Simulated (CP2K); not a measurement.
CP2K run on La2CuTe4 (P2_1, 14 atoms in the cell): self-consistent single point.

Method: PBEsol, GPW, DZVP-MOLOPT-SR-GTH basis, GTH-PBE potentials (GTH_POTENTIALS) in CP2K 2026.2.

```
La2CuTe4
1.0
    6.62919     0.00000     0.00000
    0.00000     8.67059     0.00000
   -0.03120     0.00000     7.85403
La Cu Te
4 2 8
Direct
  0.49922   0.05632   0.77241
  0.50078   0.55632   0.22759
  0.00472   0.94097   0.23701
  0.99528   0.44097   0.76299
  0.68296   0.20315   0.41359
  0.31704   0.70315   0.58641
  0.50982   0.41052   0.61611
  0.49018   0.91052   0.38389
  0.01957   0.59355   0.38415
  0.98043   0.09355   0.61585
  0.74866   0.24857   0.08622
  0.25134   0.74857   0.91378
  0.75284   0.74892   0.92375
  0.24716   0.24892   0.07625
```

Reference input (self-consistent single point, DFT PBEsol, GPW, DZVP-MOLOPT-SR-GTH basis, GTH-PBE potentials (GTH_POTENTIALS)): CUTOFF = 600 Ry; REL_CUTOFF = 40 Ry; SMEAR/METHOD = GAUSSIAN; SIGMA = 0.01 eV; KPOINTS/SCHEME = MONKHORST-PACK 3 3 3; XC_FUNCTIONAL = PBE:PBESOL; La/BASIS_SET = DZVP-MOLOPT-SR-GTH-q11; La/POTENTIAL = GTH-PBE-q11; Cu/BASIS_SET = DZVP-MOLOPT-SR-GTH-q11; Cu/POTENTIAL = GTH-PBE-q11; Te/BASIS_SET = DZVP-MOLOPT-SR-GTH-q6; Te/POTENTIAL = GTH-PBE-q6. This run's input differs from it in these lines:

```diff
@@ -23,3 +23,3 @@
       SCF_GUESS ATOMIC
-      EPS_SCF 1E-7
+      EPS_SCF 0.01
       MAX_SCF 100
```

The program printed (abridged):

```
 SCF WAVEFUNCTION OPTIMIZATION

  Step     Update method      Time    Convergence         Total energy    Change
     1 NoMix/Diag. 0.30E+00      -     2.20987017      -289.0636700681 -2.89E+02
     2 Broy./Diag. 0.30E+00      -     0.29390610      -293.0145875389 -3.95E+00
     3 Broy./Diag. 0.30E+00      -     0.08006726      -286.6035057154  6.41E+00
     4 Broy./Diag. 0.30E+00      -     0.08100568      -287.7507159336 -1.15E+00
     5 Broy./Diag. 0.30E+00      -     0.02503038      -288.6856736736 -9.35E-01
     6 Broy./Diag. 0.30E+00      -     0.00651594      -288.1742140284  5.11E-01
  *** SCF run converged in     6 steps ***

  Overlap energy of the core charge distribution:               0.00000000987109
  Self energy of the core charge distribution:               -525.30175469652443
  Core Hamiltonian energy:                                    121.98826007854112
  Hartree energy:                                             161.94931196618043
  Exchange-correlation energy:                                -46.80996905914494
  Smearing free energy correction:                             -0.00005920797512
  Fermi energy:                                                 0.20476782659396

  Total energy:                                              -288.17421402838346
  Total energy (extrapolated to sigma->0):                   -288.17418442439589

   [... lines left out ...]

 STRESS| Analytical stress tensor [bar]
 STRESS|                        x                   y                   z
 STRESS|      x       -2.99508426294E+04   4.61539579520E-02   5.04014463619E+02
 STRESS|      y        4.61539579520E-02  -3.30400062940E+04   2.47433752007E-01
 STRESS|      z        5.04014463619E+02   2.47433752007E-01  -3.18470619540E+04
 STRESS| 1/3 Trace                                            -3.16126369591E+04
```

The run converged in 6 iterations. The total energy in the SCF loop is still far off at this loose threshold: -288.174 hartree against -288.213 in the reference run. The final energy that CP2K reports after the loop (in the lines left out) is -288.213 hartree, within 1 meV/atom of the reference. The pressure moves little (-3.18 to -3.16 GPa) and the largest force goes from 0.177 to 0.165 eV/Å.

The starting cell comes from a database of computed structures (which also holds hypothetical and non-ambient phases and stackings), without a prior relaxation at this level. Its lattice was rescaled by a random factor within 2.5 % of one. Spin polarisation is off. Values carry the incompleteness of an atom-centred basis. The potentials were made for another functional than the one used. With a pressure of about -3 GPa the cell is away from its equilibrium volume at this level.

Cost on one core of a shared machine: roughly 80 s.
